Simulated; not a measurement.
## Response to strain in CdSe

The reference is CdSe in the zinc blende structure (space group F-43m, No. 216).

```
CELL_PARAMETERS angstrom
      0.00000     3.06664     3.06664
      3.06664     0.00000     3.06664
      3.06664     3.06664     0.00000
ATOMIC_POSITIONS crystal
  Se 0.75000 0.75000 0.75000
  Cd 0.00000 0.00000 0.00000
```

Cartesian axes are those of the cell as printed.

Strains are applied to the cell and any free atomic positions relax; under biaxial strain the out-of-plane vector relaxes too; under stress the whole cell relaxes.

Computed with r2SCAN, scalar-relativistic without spin-orbit coupling.

Notes on the quantities. electron mass: principal values; pressure: mean of the normal stresses.

```csv
change,electron mass,band gap,shortest interatomic distance,pressure
base,0.093 mₑ (at Γ),1.04 eV,2.656 Å,0.01 GPa
"biaxial strain −4.63 %, plane normal [001]","0.088, 0.088, 0.10 mₑ (at Γ)",0.94 eV,2.634 Å,1.51 GPa
"biaxial strain −0.20 %, plane normal [110]",0.093 mₑ (at Γ),1.04 eV,2.653 Å,0.11 GPa
isotropic strain −0.59 %,0.095 mₑ (at Γ),1.08 eV,2.640 Å,0.96 GPa
isotropic strain +0.56 %,0.091 mₑ (at Γ),1.00 eV,2.671 Å,-0.83 GPa
isotropic strain +1.24 %,0.089 mₑ (at Γ),0.96 eV,2.689 Å,-1.75 GPa
uniaxial strain ε_zz = +0.70 %,0.092 mₑ (at Γ),1.02 eV,2.662 Å,-0.35 GPa
"uniaxial stress, 0.5 GPa tension along z",0.092 mₑ (at Γ),1.00 eV,2.659 Å,–
tensor shear ε_xz = −2.31 %,0.093 mₑ (at Γ),0.92 eV,2.651 Å,-0.02 GPa
"uniaxial stress, 2 GPa compression along x","0.078, 0.095, 0.095 mₑ (at Γ)",0.76 eV,2.652 Å,–
```

Effective masses come from finite differences of ±0.01 Å⁻¹. Stability under load was not tested beyond the relaxation. No other phases were tried; the real material may already have changed phase under such loads.
